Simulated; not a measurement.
System: Au vacancy in ZnAu (Pm-3m) (neutral cell). All values below come from PBE, PAW (plane waves to 420 eV).

Cell of 36 host sites held at the relaxed PBE lattice; a 2×2×3 k-point mesh shifted by half a step; Fermi-Dirac width 0.10 eV, spin-restricted; finite-size errors left in. No zero-point or tunnelling terms. Spin-orbit coupling is left out. Forms of the defect that were not tried may lie lower.

Barriers: single points on a 3×3×5 k-point mesh shifted by half a step at the bands' geometries.

Relaxed starting cell (atoms counted from 1):

```
CELL_PARAMETERS angstrom
      9.55956     0.00000     0.00000
      0.00000     9.55956     0.00000
      0.00000     0.00000     6.37304
ATOMIC_POSITIONS crystal
  Zn 0.15646 0.15659 0.22893
  Zn 0.15638 0.15650 0.77395
  Zn 0.16696 0.49976 0.25798
  Zn 0.16697 0.49974 0.74485
  Zn 0.15621 0.84301 0.22881
  Zn 0.15637 0.84286 0.77392
  Zn 0.49947 0.16726 0.25787
  Zn 0.49952 0.16719 0.74492
  Zn 0.49947 0.49978 0.27606
  Zn 0.49947 0.49979 0.72676
  Zn 0.49954 0.83227 0.25802
  Zn 0.49958 0.83220 0.74483
  Zn 0.84256 0.15669 0.22887
  Zn 0.84271 0.15651 0.77409
  Zn 0.83212 0.49969 0.25793
  Zn 0.83208 0.49968 0.74487
  Zn 0.84277 0.84300 0.22888
  Zn 0.84258 0.84285 0.77385
  Au 0.99949 0.99978 0.50145
  Au 0.99960 0.33793 0.00142
  Au 0.99953 0.32428 0.50140
  Au 0.99947 0.66151 0.00137
  Au 0.99952 0.67510 0.50147
  Au 0.33778 0.99966 0.00140
  Au 0.32420 0.99972 0.50143
  Au 0.33821 0.33853 0.00138
  Au 0.31985 0.32007 0.50147
  Au 0.33820 0.66107 0.00143
  Au 0.31981 0.67945 0.50132
  Au 0.66125 0.99970 0.00147
  Au 0.67487 0.99981 0.50140
  Au 0.66073 0.33852 0.00135
  Au 0.67913 0.32013 0.50147
  Au 0.66081 0.66098 0.00148
  Au 0.67925 0.67936 0.50132
```

End state 1 differs by these moves (Å; atoms that move under 0.08 Å are left out):

```tsv
atom	element	Δx	Δy	Δz
1	Zn	0.20	0.00	0.00
2	Zn	0.20	0.00	0.00
5	Zn	0.20	0.00	0.00
6	Zn	0.20	0.00	0.00
7	Zn	-0.08	-0.10	-0.18
8	Zn	-0.08	-0.10	0.18
9	Zn	0.02	0.00	-0.12
10	Zn	0.02	0.00	0.12
11	Zn	-0.08	0.10	-0.19
12	Zn	-0.08	0.10	0.19
13	Zn	-0.08	0.10	0.19
14	Zn	-0.08	0.10	-0.19
15	Zn	0.02	0.00	0.12
16	Zn	0.02	0.00	-0.12
17	Zn	-0.08	-0.10	0.18
18	Zn	-0.08	-0.10	-0.18
19	Au	0.10	0.00	0.00
21	Au	0.14	-0.04	0.00
23	Au	0.14	0.04	0.00
24	Au	-3.27	0.00	0.00
25	Au	0.10	0.00	0.00
27	Au	0.14	0.04	0.00
29	Au	0.14	-0.04	0.00
30	Au	0.11	0.00	0.00
31	Au	-0.15	0.00	0.00
32	Au	0.12	0.00	0.00
33	Au	-0.23	0.00	0.00
34	Au	0.12	0.00	0.00
35	Au	-0.23	0.00	0.00
```

Question: What forward and backward barriers to end state 1 does PBE, PAW give?

Answer: forward 0.80 eV, backward 0.80 eV; at the saddle point atom 24 has neighbours 4 Zn at 2.57 Å. The saddle point's order was not checked, and it lies on a symmetry element of the cell, where a band can be held.
